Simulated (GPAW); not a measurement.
A self-consistent single point of CaS (Fm-3m, 2 atoms in the cell) with GPAW.

Computed with PBEsol, GPAW PAW datasets PBEsol (made by gpaw-setup) (plane waves; GPAW 25.7.0).

The change in words: lattice scaled by 0.98. Reference geometry:
```
CaS
1.0
    0.00000     2.85237     2.85237
    2.85237     0.00000     2.85237
    2.85237     2.85237     0.00000
Ca S
1 1
Cartesian
  0.00000   0.00000   0.00000
  2.85237   2.85237   2.85237
```

Reference input (self-consistent single point, DFT PBEsol, plane waves, GPAW PAW datasets PBEsol (made by gpaw-setup)): mode = pw; ecut = 550 eV; xc = PBEsol; kpts = 8 8 8; mesh shift (steps) = 0 0 0; occupations.name = fixed-uniform; nbands = -4; convergence.density = 1e-05 e/electron; convergence.energy = 1e-05 eV/electron; convergence.bands = -2; symmetry.symmorphic = false; symmetry.tolerance = 0.0005. This run's input differs from it in these lines:

```diff
@@ -5,5 +5,5 @@
 atoms = Atoms(['Ca', 'S'],
-              cell=[[0.000000, 2.852375, 2.852375],
-                    [2.852375, 0.000000, 2.852375],
-                    [2.852375, 2.852375, 0.000000]],
+              cell=[[0.000000, 2.795328, 2.795328],
+                    [2.795328, 0.000000, 2.795328],
+                    [2.795328, 2.795328, 0.000000]],
               scaled_positions=[[0.000000, 0.000000, 0.000000],
```

Output, abridged:

```
     iter     time        total  log10-change:
                         energy   eigst   dens
iter:   1 --:--:--   -11.010603   +1.69
iter:   2 --:--:--   -11.059572   +0.49  -1.19
iter:   3 --:--:--   -10.972511   -0.10  -1.23
iter:   4 --:--:--   -10.973770   -0.41  -1.45
iter:   5 --:--:--   -11.016034   -0.81  -1.57
iter:   6 --:--:--   -10.983941   -0.96  -1.85
iter:   7 --:--:--   -10.983890   -1.19  -3.00
iter:   8 --:--:--   -10.983685   -1.26  -2.80
iter:   9 --:--:--   -10.983694   -1.26  -3.32
iter:  10 --:--:--   -10.983689c  -1.28  -3.31
iter:  11 --:--:--   -10.983682c  -1.16  -3.32
   [... lines left out ...]
iter:  18 --:--:--   -10.983661c  -1.75  -4.92
iter:  19 --:--:--   -10.983661c  -1.91  -4.98
iter:  20 --:--:--   -10.983661c  -1.79  -5.08c
iter:  21 --:--:--   -10.983661c  -2.10  -5.12c
iter:  22 --:--:--   -10.983661c  -2.16  -5.48c
iter:  23 --:--:--   -10.983661c  -2.09  -5.58c
iter:  24 --:--:--   -10.983661c  -2.12  -5.64c
   [... 37 lines left out ...]
iter:  62 --:--:--   -10.983661c  -7.25  -11.63c
iter:  63 --:--:--   -10.983661c  -7.35  -11.44c
iter:  64 --:--:--   -10.983661c  -7.38  -11.64c
iter:  65 --:--:--   -10.983661c  -7.33  -11.64c
iter:  66 --:--:--   -10.983661c  -7.44c -12.04c
Converged after 66 iterations.

Dipole moment: (0.000000, -0.000000, -0.000000) |e|*Ang

Energy contributions relative to reference atoms: (reference = -29327.751909)

Kinetic:        +12.583485
Potential:      -10.024485
External:        +0.000000
XC:             -12.977698
Entropy (-ST):   +0.000000
Local:           -0.564963
SIC:             +0.000000
--------------------------
Free energy:    -10.983661
Extrapolated:   -10.983661

Showing only first 2 kpts
 Kpt  Band  Eigenvalues  Occupancy
  0     6      4.60030    2.00000
  0     7      4.60030    2.00000
  0     8      8.67597    0.00000
  0     9      8.67597    0.00000

  1     6      4.37835    2.00000
  1     7      4.37835    2.00000
  1     8      8.27856    0.00000
  1     9      9.28997    0.00000

Fermi level: 5.66228

Gap: 2.124 eV
Transition (v -> c):
   [... lines left out ...]
Direct/indirect transitions are different
Direct gap: 2.986 eV
Transition at: (s=0, k=24, n=7, [0.50, 0.50, 0.00])
Energy (eV): -10.983661

Forces in eV/Ang:
  0 Ca   -0.00000    0.00000    0.00000
  1 S     0.00000    0.00000    0.00000

Stress tensor:
    -0.011150     0.000000     0.000000
     0.000000    -0.011150    -0.000000
     0.000000    -0.000000    -0.011150
Stress (GPa, Voigt): [-1.7864 -1.7864 -1.7864 -0.      0.      0.    ]
```

The run converged in 66 iterations. GPAW prints stress with tension positive. Against the reference run the free energy hardly moves (within 1 meV/atom), the pressure goes from -1.92 to 1.79 GPa and the gap on the mesh goes from 2.273 to 2.124 eV.

The starting cell comes from a database of computed structures (which also holds hypothetical and non-ambient phases and stackings), without a prior relaxation at this level. For this run, on top of that: lattice scaled by 0.98.
